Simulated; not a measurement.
## Sb_Nb (ferroelectric LiNbO3 host)

Calculation: PBE, PAW (plane waves to 420 eV). Cell: 120 sites, 2×2×1; final energies on a 2×2×2 Γ-centred mesh. Site at the start: the Nb site. Charged cells carry a point-charge image correction with potential alignment at far atoms. Dielectric constants: PBE linear response of the host. Host gap at this level: 3.53 eV. These values are not converged in cell size to better than tenths of an eV. Levels are measured in PBE's own, too narrow, gap. Spin–orbit coupling is left out. Each state is the lowest found from its start.

Formation energies E_f are given with the Fermi level at the valence-band maximum. Chemical conditions: O-rich (Δμ(Nb) = -10.05 eV, Δμ(Sb) = -3.92 eV, bounded by Li2O2 (P6_3/mmc), SbO2 (C2/c); only phases computed here count, gases as isolated molecules at 0 K). Reference phases: Nb: bcc Nb, Sb: rhombohedral Sb. The negative E_f of the neutral state means that the host isn't stable against taking up Sb under these conditions: Sb is bounded here by SbO2 alone, not by a ternary oxide such as LiSbO3, so these formation energies don't give an equilibrium concentration.

Charges from +1 to −1 were run; one beyond them could lie lower near a band edge.

| charge | moment (μB) | point group | largest move off a lattice site (Å) | image correction with alignment (eV) | E_f, O-rich (eV) |
|---|---|---|---|---|---|
| +1* | fractional | – | 0.14 | – | – |
| 0 | not spin-polarised | C3 | 0.10 | 0.00 | -1.23 |
| −1 | 1.0 | C3 | 0.14 | 0.02 | 1.91 |

* At this level the carrier isn't localised at the defect: at charge +1 holes occupy the valence band. Such a state is shallow or no state of the defect, and this cell gives it no level.

Point groups are those of the whole cell at tolerances of 0.03 and 0.1 Å ("near" where only the looser one holds); none is given for unsettled states.

Transition levels above the valence-band maximum: ε(0/−1) = 3.14 eV. On the lower envelope of the bound states, inside the gap: (0/−1) at 3.14 eV.

Flagged in the runs: a host whose relaxation on this sampling wasn't shown to rest, a strain field that reaches the edge of the cell.

All states together cost about 7 core-hours (a rough figure).
